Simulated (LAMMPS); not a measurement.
System: Si (diamond structure), 1728 atoms, at 200 K and 0 GPa, heated as the crystal.

Model: classical MD, pair style tersoff/mod, file Si.tersoff.mod (LAMMPS).

Starting crystal:

Si is modelled in the cubic space group Fd-3m, origin choice 1 (No. 227), the diamond structure, Pearson symbol cF8. Lattice parameters: a = b = c = 5.431 Å, α = β = γ = 90.00°. Si on 8b has 4 Si at 2.352 Å (tetrahedral). (Neighbours: up to the widest gap in distance over summed covalent radii, below 1.35, at either atom.)

Problem. Predict the mean frequency of the velocity spectrum.

Solution. mean frequency of the velocity spectrum: 11.7 THz.
